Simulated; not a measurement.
Consider WS2 in the 2H-MoS2 type structure (space group P6_3/mmc, No. 194; layered, stacked along the Cartesian z axis).

```yaml
crystal:
  lattice:
    - [3.15408, 0.00000, 0.00000]
    - [-1.57704, 2.73152, 0.00000]
    - [0.00000, 0.00000, 12.13731]
  atoms:
    - { symbol: W, position: [0.33333, 0.66667, 0.25000] }
    - { symbol: W, position: [0.66667, 0.33333, 0.75000] }
    - { symbol: S, position: [0.33333, 0.66667, 0.62026] }
    - { symbol: S, position: [0.66667, 0.33333, 0.12026] }
    - { symbol: S, position: [0.66667, 0.33333, 0.37974] }
    - { symbol: S, position: [0.33333, 0.66667, 0.87974] }
```

Calculations: PBE-D3(BJ) (plane waves to 420 eV, PAW, without spin-orbit coupling).

Free-standing slabs (3 atom(s) a layer) normal to the stacking axis with 15 Å of vacuum; in-plane cell relaxed.

One change was made to it. Results:

| quantity | base | after |
|---|---|---|
| band gap | 0.88 eV | 1.92 eV |
| excess energy per area of both faces (slab less bulk energy over the cell's area: twice a surface energy) | – | 0.56 J/m² |
| hole mass (in plane) | – | 0.41 mₑ (at K) |
| shortest interatomic distance | 2.407 Å | 2.411 Å |

Q: Which of these changes matches the shifts?
A) 2 layers
B) 1 layer
C) 3 layers
D) 4 layers

A: B, 1 layer. For comparison, the band gap in the other runs: 2 layers gives 1.36 eV; 4 layers gives 1.04 eV; 3 layers gives 1.13 eV.

The excess energy carries the mismatch between the slab's and the bulk's meshes. Spin-orbit coupling, missing from the scalar runs, can matter with W. Masses are band curvatures over ±0.01 Å⁻¹ around the edge. Whether these cells are dynamically stable was not tested.

The program is a first-principles code.
